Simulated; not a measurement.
Cost and result by functional for the adsorption energy of OH on monolayer 1H MoS2, one in a 3x3 cell, started at the site 'bridge S-S (span 3.2 Å)', in the program (plane waves, PAW). Single points on the PBE structure, on one kind of machine; costs are rough ratios of the slab run's core time (references not counted) to the cheapest single point. r2SCAN's cost holds its higher cutoff (500 against 420 eV). Differences are taken against r2SCAN for comparison alone: no measured value is at hand, so the table doesn't rank accuracy. The points keep PBE's geometry, so the relaxation of a polaron and the settling of charge on one site are left out.

Slab: 29 atoms; k 2x2x1, smearing 0.01 eV, dipole-corrected; 1 atoms held, the rest relaxed; no symmetry held; spin-polarised, ending with about 1.0 μB a cell; orders that need a larger cell were not tried, no spin-orbit, no U, no dispersion correction. At the end it is bonded to S. In PBE it is, or lies within 0.03 eV of, the lowest of the starts that converged. These notes are the PBE run's. RPBE: The program's check for a lower electronic state was not made. r2SCAN: The program's check for a lower electronic state was not made. Adsorption energies are against H2O(g) − ½ H2(g). A negative adsorption energy means that the adsorbate is more stable on the surface than in its reference.

| functional | relative cost | adsorption energy (eV) | less r2SCAN (eV) |
|---|---|---|---|
| RPBE | 1 | 2.59 | 0.06 |
| r2SCAN | 2 | 2.53 | 0.00 |
| PBE (the relaxed run's value) | – | 2.48 | -0.05 |

The values span 0.11 eV, while the single points' costs differ by a factor of roughly 2. Differences are of unrounded values.

The program is a quantum-chemistry and plane-wave code.
